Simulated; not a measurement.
Input and output of a self-consistent single point for FeO (Fm-3m, 2 atoms in the cell) (unnamed code).

Computed with PBE, PAW files (plane waves; the unnamed code).

```
FeO
1.0
    0.00000     2.13122     2.13122
    2.13122     0.00000     2.13122
    2.13122     2.13122     0.00000
Fe O
1 1
Direct
  0.00000   0.00000   0.00000
  0.50000   0.50000   0.50000
```
Moments meant for the start (each program seeds them in its own way; μB, in the order of the atoms Fe O): 4.0 0.0.

Reference input (self-consistent single point, DFT, PBE, plane waves, PAW files): kpoints.mp_grid.grid = 18 18 18; hamiltonian.xc = pbe; hamiltonian.pseudopotentials = {kind: paw} (the program's default PAW files); magnetization.spin_polarized = true; scf.occupations.method = fermi_dirac; scf.occupations.width = 0.1 eV. This run's input differs from it in these lines:

```diff
@@ -21,3 +21,3 @@
     method: fermi_dirac
-    width: 0.1
+    width: 0.03
 output:
```

Log, with long lists cut:

```
SCF iter   1: F=—  HF=-5046.721677 eV  |F-HF|=—  |Δ(HF+E_count)|=         —  Δρ=7.74e-2 (↑6.77e-2 ↓7.74e-2)  dr2=2.68e0  dr2_m=1.42e-1  M=3.877 μB ∫|m|=3.877 μB  β_m=0.30  ethr=3.10e-3  ⟨swp⟩=4.9  Hψ=28394  notcnv=0
Mixer restart at iter 1: flushing history
all-band conjugate gradients solve this SCF's bands
preconditioner: auto → none
   [... lines left out ...]
SCF iter  10: F=—  HF=-5047.109792 eV  |F-HF|=—  |Δ(HF+E_count)|=   1.89e-7  Δρ=1.18e-5 (↑6.46e-6 ↓1.18e-5)  dr2=4.13e-8  dr2_m=2.52e-9  M=4.000 μB ∫|m|=4.011 μB  β_m=0.85  ethr=4.70e-9  ⟨swp⟩=2.1  Hψ=8636  notcnv=0  defer=230
SCF iter  11: F=-5047.109792 eV  HF=-5047.109792 eV  |F-HF|=1.40e-9  |Δ(HF+E_count)|=   5.25e-9  Δρ=2.20e-6 (↑9.19e-7 ↓2.20e-6)  dr2=1.67e-9  dr2_m=7.43e-11  M=4.000 μB ∫|m|=4.011 μB  ethr=1.88e-10  ⟨swp⟩=3.6  Hψ=21794  notcnv=0
SCF 1 converged in 11 iterations: F = -5047.109792 eV  dr2 = 1.67e-9
Magnetization: 4.0000 μB (13.0000 up, 9.0000 down)
Absolute magnetization: 4.0112 μB (∫|ρ↑−ρ↓|, with the PAW one-centre terms)
Spin contamination: 0.0108 ħ² per cell (⟨S²⟩ above its minimum at these occupations)
Per-site moments (μB) at R_I (Å): [(3.43170762408874, 0.8791261875), (0.3279362811568238, 0.8791261875)]
Free energy (F): -5047.109792 eV
Internal energy: -5047.106159 eV  (E = F + TS)
E sigma→0 (E₀):  -5047.107975 eV
Entropy (-TS):   -0.003633 eV (-1.816 meV/atom)
Fermi energy:    15.196172 eV
--- Forces (eV/Å), atoms counted from 1 ---
  atom   1  Fe    -0.00000000     0.00000000    -0.00000000
  atom   2  O      0.00000000    -0.00000000     0.00000000
--- Stress (GPa, compression-positive) ---
        6.544951       0.000000      -0.000000
       -0.000000       6.544951      -0.000000
        0.000000       0.000000       6.544951
  P = ⅓ Tr σ = 6.5450 GPa (65.450 kbar)
  The stress holds the Pulay correction. Without it, at fixed plane waves, as pw.x and ABINIT print it: P = 6.0218 GPa
```

The run converged in 11 iterations. Against the reference run the free energy rises by 9.6 meV/atom, the pressure goes from 6.72 to 6.54 GPa and the size of the net moment stays at 2.00 μB/atom.

The starting cell comes from a database of computed structures (which also holds hypothetical and non-ambient phases and stackings), without a prior relaxation at this level. The magnetic order is ferromagnetic, since the cell holds a single Fe atom; the antiferromagnetic order of FeO's ground state needs a larger cell and was not run. With a pressure of about 7 GPa the cell is away from its equilibrium volume at this level. The unnamed code's pressure includes its estimate of the finite-basis (Pulay) stress. Without the estimate this run gives 6.02 GPa.

Keys are those of the unnamed code.
